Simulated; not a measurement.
Method: PBE (plane waves to 420 eV, PAW).

Host crystal: rock-salt TiC, a metal or without a clear band gap (PBE).

Planar average of the electrostatic potential across the slab, in eV from the Fermi level, for W on the 1x1 (100) surface of rock-salt TiC (cut with top plane C + Ti), one in a 2x2 cell, started at the site 'hollow C-C-Ti-Ti':

| z (Å) | V (eV) |
|---|---|
| 5.10 | 4.43 |
| 5.38 | 4.43 |
| 5.67 | 4.43 |
| 5.95 | 4.43 |
| 6.23 | 4.42 |
| 6.52 | 4.41 |
| 6.80 | 4.40 |
| 7.08 | 4.36 |
| 7.37 | 4.28 |
| 7.65 | 4.11 |
| 7.93 | 3.76 |
| 8.22 | 2.99 |
| 8.50 | 1.35 |
| 8.78 | -2.58 |
| 9.07 | -9.87 |
| 9.35 | -15.98 |
| 9.63 | -16.17 |
| 9.92 | -11.12 |
| 10.20 | -5.20 |
| 10.48 | -1.33 |
| 10.77 | -1.44 |
| 11.05 | -5.98 |
| 11.33 | -13.09 |
| 11.62 | -17.50 |
| 11.90 | -15.46 |
| 12.18 | -8.92 |
| 12.47 | -3.10 |
| 12.75 | -0.98 |
| 13.03 | -3.43 |
| 13.32 | -9.16 |
| 13.60 | -15.49 |
| 13.88 | -17.55 |
| 14.17 | -13.17 |
| 14.45 | -5.99 |
| 14.73 | -1.58 |
| 15.02 | -1.64 |
| 15.30 | -5.25 |
| 15.58 | -10.15 |
| 15.87 | -14.37 |
| 16.15 | -15.85 |
| 16.43 | -12.46 |
| 16.72 | -6.13 |
| 17.00 | -2.11 |
| 17.28 | -1.43 |
| 17.57 | -1.61 |
| 17.85 | -1.35 |
| 18.13 | -0.35 |
| 18.42 | 1.01 |
| 18.70 | 2.03 |
| 18.98 | 2.50 |
| 19.27 | 2.73 |
| 19.55 | 2.86 |
| 19.83 | 2.92 |
| 20.12 | 2.95 |
| 20.40 | 2.97 |
| 20.68 | 2.98 |
| 20.97 | 2.99 |
| 21.25 | 2.99 |
| 21.53 | 2.99 |
| 21.82 | 2.99 |
| 22.10 | 2.99 |

Set-up: 33 atoms, 6.6 Å thick at the start under the adsorbate (thin: gaps and levels are the slab's own); mesh 5x5x1; 0.1 eV smearing; dipole correction on; 16 atoms held, the rest relaxed; start symmetry kept, larger cells not searched; spin-polarised, no spin-orbit, no U, no dispersion correction. The starting moment vanished. At the end it is bonded to 2 C + 2 Ti. In PBE it is, or lies within 0.03 eV of, the lowest of the starts that converged.

Question: The surface cell has an area of 37.55 Å². What dipole along the normal does the step between the two vacuum levels imply?

Answer: the top vacuum level lies 1.44 eV below the bottom one; p = −ε₀ A ΔV (ε₀ = 0.005526 e/(V·Å)) gives 0.30 e·Å a cell.
